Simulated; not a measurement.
A periodic model of amorphous silicon oxynitride (Si30N34O9): The frame is taken from the quench, at a set temperature of 300 K (mean kinetic temperature of the stretch 321 K), run with the CHGNet potential and a short-range wall. O and N atoms were pushed apart under 1.9 Å during the dynamics, to hinder bonds among them. The volume is set by the preparation, not predicted. It is a model cell: composition and starting density were chosen by hand, and all elements were melted together. The stretch lasted under a few ps.

```
CELL_PARAMETERS angstrom
      9.43285     0.00000     0.00000
      0.00000     9.43285     0.00000
      0.00000     0.00000     9.43285
ATOMIC_POSITIONS crystal
  Si 0.60089 0.37872 0.17120
  Si 0.13806 0.88614 0.78397
  Si 0.88370 0.22897 0.14007
  Si 0.37370 0.64659 0.74956
  Si 0.01743 0.44081 0.58092
  Si 0.86067 0.14339 0.42099
  Si 0.46147 0.81917 0.27857
  Si 0.17002 0.83804 0.11765
  Si 0.14752 0.41411 0.13859
  Si 0.49013 0.13739 0.96388
  Si 0.59913 0.65074 0.99412
  Si 0.96105 0.68086 0.32881
  Si 0.85488 0.87010 0.57391
  Si 0.21682 0.63787 0.34356
  Si 0.10589 0.09090 0.58844
  Si 0.99614 0.21183 0.80442
  Si 0.33808 0.87896 0.56251
  Si 0.60101 0.87358 0.78047
  Si 0.55101 0.52508 0.49417
  Si 0.20206 0.12761 0.97269
  Si 0.78265 0.60989 0.74803
  Si 0.71763 0.31425 0.62925
  Si 0.37918 0.40654 0.94751
  Si 0.59090 0.05216 0.53118
  Si 0.85765 0.52814 0.07290
  Si 0.71303 0.71295 0.29324
  Si 0.46000 0.19282 0.29812
  Si 0.13978 0.14473 0.28080
  Si 0.75601 0.16141 0.91054
  Si 0.09566 0.60723 0.87324
  N  0.75858 0.78828 0.71229
  N  0.01169 0.92155 0.65413
  N  0.83051 0.60012 0.23181
  N  0.76945 0.36481 0.10355
  N  0.26968 0.53971 0.85267
  N  0.04534 0.29458 0.21620
  N  0.33086 0.77469 0.40809
  N  0.25998 0.78256 0.69703
  N  0.50844 0.01763 0.36677
  N  0.03024 0.51383 0.02409
  N  0.96890 0.55483 0.73413
  N  0.60228 0.77026 0.14985
  N  0.80874 0.25945 0.77075
  N  0.63087 0.03272 0.88486
  N  0.79462 0.13443 0.25813
  N  0.51301 0.21478 0.12428
  N  0.77074 0.04089 0.54848
  N  0.09468 0.28184 0.65763
  N  0.51135 0.49353 0.04601
  N  0.24469 0.30889 0.02393
  N  0.09622 0.75079 0.24551
  N  0.14855 0.03132 0.12718
  N  0.57159 0.67403 0.39112
  N  0.51225 0.91889 0.63509
  N  0.76729 0.60455 0.93681
  N  0.56185 0.37260 0.35630
  N  0.84323 0.79342 0.41077
  N  0.03501 0.09592 0.42149
  N  0.06708 0.56693 0.44395
  N  0.92052 0.15691 0.97493
  N  0.50803 0.73210 0.85891
  N  0.11007 0.78378 0.94255
  N  0.68992 0.50391 0.62277
  N  0.13659 0.07282 0.81621
  O  0.41021 0.54042 0.61313
  O  0.35462 0.03451 0.96322
  O  0.57333 0.22949 0.58992
  O  0.27370 0.03983 0.55766
  O  0.25353 0.50482 0.24360
  O  0.29128 0.20496 0.33058
  O  0.33885 0.80409 0.14391
  O  0.46258 0.27650 0.85359
  O  0.85376 0.32148 0.50181
```

The numbers are results of PBE, scalar-relativistic without spin-orbit coupling (plane waves to 420 eV, PAW), not measurements. Sampling: the zone centre alone; Fermi-Dirac width 0.02 eV; no spin polarisation.

Q: What static pressure (without the ions' kinetic part) does the frame have on this sampling and cutoff?

A: -2.23 GPa

Q: Give the DFT forces beside those of the CHGNet potential, and the mean absolute difference of the components.

A: 
```csv
atom,Fx,Fy,Fz,Fx CHGNet,Fy CHGNet,Fz CHGNet
Si1,-1.41,-0.31,-0.39,-0.50,-0.22,-0.17
Si2,-1.87,-0.88,1.35,-1.51,-0.54,0.88
Si3,1.25,-0.13,2.75,0.67,-0.02,1.53
Si4,-0.04,0.51,0.74,0.00,0.33,0.43
Si5,-0.61,1.22,0.00,-0.41,0.81,0.40
Si6,-0.79,-0.19,-1.57,-0.89,0.16,-0.84
Si7,0.56,-0.75,-0.50,0.46,-0.36,-0.04
Si8,0.78,2.81,-2.57,0.76,2.34,-2.29
Si9,-1.04,0.32,-1.74,-0.77,0.43,-1.81
Si10,-0.04,-0.71,-1.10,0.37,-0.35,-0.76
Si11,-1.65,1.42,2.50,-1.14,0.69,1.88
Si12,-0.50,-0.49,2.44,-0.12,-0.52,1.82
Si13,-0.94,1.26,0.99,-0.49,1.01,1.30
Si14,-1.06,2.41,1.51,-0.77,2.03,1.38
Si15,1.35,-1.25,0.11,0.53,-0.73,0.55
Si16,-1.12,0.00,-0.07,-0.30,0.04,0.04
Si17,1.56,-0.38,-0.80,1.47,-0.34,-0.20
Si18,1.15,-1.27,0.13,0.93,-0.79,0.44
Si19,-0.02,0.78,-0.59,0.01,0.12,-0.18
Si20,2.15,-0.67,3.90,1.33,-0.54,2.74
Si21,1.37,0.15,0.32,1.20,0.01,0.04
Si22,0.43,2.36,-1.53,0.52,2.18,-0.93
Si23,-0.41,0.73,-1.17,-0.35,0.61,-1.06
Si24,-1.13,-0.64,-0.34,-1.04,-0.27,-0.38
Si25,0.14,-1.15,-1.71,-0.32,-1.31,-1.04
Si26,-2.44,2.21,0.26,-2.13,1.64,0.30
Si27,1.67,-1.23,1.18,1.63,-1.17,0.88
Si28,-1.72,-0.37,-2.00,-1.36,-0.36,-1.64
Si29,-0.45,-0.67,-1.40,-0.58,-0.33,-0.48
Si30,-0.19,-1.44,1.69,-0.39,-1.19,1.10
N31,-0.29,0.58,-0.17,-0.24,0.29,-0.14
N32,0.71,1.37,-0.96,0.45,1.08,-0.93
N33,1.82,-0.78,-0.18,1.78,-0.42,0.28
N34,0.19,0.74,-1.27,0.17,0.99,-0.73
N35,1.13,-0.93,0.67,0.73,-0.66,0.59
N36,-1.17,-1.21,0.51,-1.08,-1.27,0.72
N37,-1.12,0.00,1.09,-0.84,-0.21,0.76
N38,0.56,0.43,-0.30,0.73,0.30,-0.17
N39,-0.40,0.94,-0.34,0.00,0.92,-0.50
N40,1.24,-0.59,0.63,1.23,-0.28,0.64
N41,0.18,-0.30,-0.87,0.44,-0.29,-0.83
N42,1.38,-0.06,0.12,1.01,0.20,0.15
N43,0.98,-0.29,0.34,0.74,-0.23,-0.11
N44,-0.11,1.28,1.19,-0.30,0.19,0.71
N45,0.48,-0.30,0.44,0.42,-0.11,0.51
N46,0.64,0.82,1.15,0.42,0.43,1.26
N47,0.83,-0.32,-0.53,0.61,-0.36,-0.66
N48,-1.12,-0.25,0.04,-0.94,0.02,-0.48
N49,-0.14,-0.24,0.08,-0.12,-0.01,0.25
N50,-0.30,-1.06,-0.74,-0.14,-0.83,-0.63
N51,-0.07,-1.68,1.43,-0.25,-1.42,1.34
N52,-0.38,-0.02,0.92,-0.43,-0.20,0.84
N53,-0.35,-0.80,1.02,-0.63,-0.41,0.68
N54,-1.26,1.34,-1.66,-1.32,1.06,-1.65
N55,-1.03,0.53,-0.85,-0.88,0.39,-1.01
N56,-1.54,-0.54,-1.04,-1.18,-0.40,-1.38
N57,0.32,-1.01,-0.75,0.22,-0.72,-0.87
N58,0.91,0.11,0.66,0.70,0.09,0.18
N59,0.09,-0.51,0.42,-0.16,-0.21,0.25
N60,1.40,-0.25,0.38,0.90,-0.47,0.15
N61,-0.20,-0.39,-1.29,-0.12,-0.26,-1.13
N62,0.04,0.73,-1.42,0.02,0.75,-0.81
N63,0.02,-1.67,0.78,-0.11,-1.11,0.64
N64,-0.90,1.09,-0.39,-0.69,0.44,-0.29
O65,1.12,0.30,-1.19,1.04,0.38,-0.98
O66,0.41,0.56,-0.68,0.44,0.59,-0.61
O67,-0.03,-1.87,-0.42,0.07,-1.77,-0.10
O68,-1.35,0.29,0.42,-1.07,0.17,0.35
O69,0.94,-0.59,-0.89,0.72,-0.39,-0.75
O70,0.56,0.64,0.10,0.38,0.53,0.10
O71,0.34,0.26,0.04,0.34,0.14,-0.13
O72,0.14,0.28,0.73,-0.12,0.22,0.48
O73,0.37,-0.27,0.41,0.26,-0.54,0.12
```
(forces in eV/Å)
Mean absolute difference 0.258 eV/Å against an r.m.s. DFT component of 1.05 eV/Å.
